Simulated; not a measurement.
We look at the energy of one form of BeS over another. The value is E(A) − E(B), in meV per atom.

A: BeS (rock salt, Fm-3m), 2 atoms in the cell; this is a structure built by hand that this text hasn't matched to a measured one, k-point mesh 12×12×12 on the run's own vectors.
```
BeS
1.0
    0.00000     2.31459     2.31459
    2.31459     0.00000     2.31459
    2.31459     2.31459     0.00000
S Be
1 1
Direct
  0.00000   0.00000   0.00000
  0.50000   0.50000   0.50000
```

B: BeS (zinc blende, F-43m), 2 atoms in the cell, k-point mesh 12×12×12 on the run's own vectors.
```
CELL_PARAMETERS angstrom
      0.00000     2.43803     2.43803
      2.43803     0.00000     2.43803
      2.43803     2.43803     0.00000
ATOMIC_POSITIONS crystal
  Be 0.00000 0.00000 0.00000
  S  0.25000 0.25000 0.25000
```

Computed with an electronic-structure code (plane waves, PAW), the program's default PAW set, cutoff 420 eV, 500 eV for r2SCAN. The structures are at rest with PBE; other levels are single points on them. HSE06 runs on coarser k-point meshes, mended by the PBE difference between the two meshes. Neutral cells; Fermi-Dirac smearing of at most 0.05 eV in the solids, energies taken to zero width. The lattices are those relaxed with PBE, so at other levels the solids can be strained, which adds to the spread. A dispersion term (D3(BJ), or D4 for r2SCAN) was computed beside these levels and is taken off wherever the name lacks it. Static lattices, no vibrational contributions. No phonons were computed, so the higher form may be unstable once its symmetry is let go.

### Question
Estimate the value that HSE06 returns for this input.

### Answer
606 meV/atom for A less B, so BeS (zinc blende, F-43m) (B) lies lower.

### Question
What do the other levels give, and how wide is the spread?

### Answer
```json
[
 {"Functional": "r2SCAN", "value (meV/atom)": "618", "less HSE06": "12"}
]
```

The levels span 12 meV/atom, from HSE06 (606) to r2SCAN (618).

The program is a first-principles code.
